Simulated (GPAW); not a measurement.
Input and output of a self-consistent single point for PtSe2 (P-3m1, 3 atoms in the cell) (GPAW).

Computed with PBE, GPAW PAW datasets PBE (gpaw-data 1.0.1) (plane waves; GPAW).

```yaml
crystal:
  lattice:
    - [3.64222, 0.00000, 0.00000]
    - [-1.82111, 3.15426, 0.00000]
    - [0.00000, 0.00000, 5.70251]
  atoms:
    - { symbol: Pt, position: [0.00000, 0.00000, 0.00000] }
    - { symbol: Se, position: [0.66667, 0.33333, 0.77461] }
    - { symbol: Se, position: [0.33333, 0.66667, 0.22539] }
```

Reference input (self-consistent single point, DFT PBE, plane waves, GPAW PAW datasets PBE (gpaw-data 1.0.1)): mode = pw; ecut = 550 eV; xc = PBE; kpts = 7 7 4; mesh shift (steps) = 0.5 0.5 0.5; occupations.name = methfessel-paxton; occupations.width = 0.01 eV; occupations.order = 0; nbands = -4; convergence.density = 1e-05 e/electron; convergence.energy = 1e-05 eV/electron; convergence.bands = -2. This run's input differs from it in these lines:

```diff
@@ -14,3 +14,3 @@
 
-calc = GPAW(mode=PW(550),
+calc = GPAW(mode=PW(495),
             xc='PBE',
```

Output, abridged:

```
     iter     time        total  log10-change:
                         energy   eigst   dens
iter:   1 --:--:--   -15.306427   +0.37
iter:   2 --:--:--   -15.039453   -0.95  -1.31
iter:   3 --:--:--   -14.526316   -1.28  -1.33
iter:   4 --:--:--   -14.476053   -2.36  -1.44
iter:   5 --:--:--   -14.436556   -1.92  -1.52
   [... 3 lines left out ...]
iter:   9 --:--:--   -14.399734   -3.46  -2.71
iter:  10 --:--:--   -14.400334   -3.52  -2.79
iter:  11 --:--:--   -14.399781   -4.28  -2.77
iter:  12 --:--:--   -14.399758   -5.39  -3.48
iter:  13 --:--:--   -14.399757c  -6.36  -3.52
iter:  14 --:--:--   -14.399759c  -6.33  -3.51
   [... lines left out ...]
iter:  17 --:--:--   -14.399757c  -5.31  -3.52
iter:  18 --:--:--   -14.399771c  -6.01  -3.52
iter:  19 --:--:--   -14.399750c  -4.81  -3.51
iter:  20 --:--:--   -14.399728c  -5.73  -3.74
iter:  21 --:--:--   -14.399729c  -7.58c -4.22
iter:  22 --:--:--   -14.399729c  -7.23  -4.20
iter:  23 --:--:--   -14.399729c  -7.54c -4.26
iter:  24 --:--:--   -14.399728c  -6.81  -4.33
iter:  25 --:--:--   -14.399728c  -8.15c -4.55
iter:  26 --:--:--   -14.399728c  -8.15c -4.67
iter:  27 --:--:--   -14.399728c  -8.63c -4.68
iter:  28 --:--:--   -14.399728c  -8.18c -4.80
iter:  29 --:--:--   -14.399728c  -8.87c -5.08c
Converged after 29 iterations.

Dipole moment: (0.000000, -0.000000, -0.000000) |e|*Ang

Energy contributions relative to reference atoms: (reference = -632582.427029)

Kinetic:        +18.649498
Potential:      -18.643656
External:        +0.000000
XC:             -13.855891
Entropy (-ST):   -0.000000
Local:           -0.549680
SIC:             +0.000000
--------------------------
Free energy:    -14.399728
Extrapolated:   -14.399728

Showing only first 2 kpts
 Kpt  Band  Eigenvalues  Occupancy
  0    12      6.32991    2.00000
  0    13      6.62050    2.00000
  0    14      9.18116    0.00000
  0    15      9.66832    0.00000

  1    12      6.40078    2.00000
  1    13      6.91508    2.00000
  1    14      9.03145    0.00000
  1    15      9.50648    0.00000

Fermi level: 7.55566

Gap: 0.652 eV
Transition (v -> c):
   [... lines left out ...]
Direct gap: 1.096 eV
Transition at: (s=0, k=8, n=13, [0.21, -0.21, 0.12])
Energy (eV): -14.399728

Forces in eV/Ang:
  0 Pt    0.00000    0.00000    0.00000
  1 Se    0.00000    0.00000   -1.03300
  2 Se    0.00000   -0.00000    1.03300

Stress tensor:
    -0.072368    -0.000000     0.000000
     0.000000    -0.072368     0.000000
     0.000000     0.000000    -0.046533
Stress (GPa, Voigt): [-11.5947 -11.5947  -7.4554   0.       0.      -0.    ]
```

The run converged in 29 iterations. GPAW prints stress with tension positive. Against the reference run the free energy rises by 1.7 meV/atom, the pressure hardly changes (10.29 to 10.21 GPa), the largest force moves little (1.028 to 1.033 eV/Å) and the gap on the mesh stays at 0.652 eV. The half-shifted mesh leaves out Γ and may miss the band edges, so this gap is only an upper bound on the PBE gap of this cell and doesn't show that bulk PtSe2 is a semiconductor.

The starting cell comes from a database of computed structures (which also holds hypothetical and non-ambient phases and stackings), without a prior relaxation at this level. Its lattice was rescaled by a random factor within 2.5 % of one. Spin-orbit coupling is off. Forces in this geometry exceed 1 eV/Å.

Cost on one core of a shared machine: roughly 80 s.
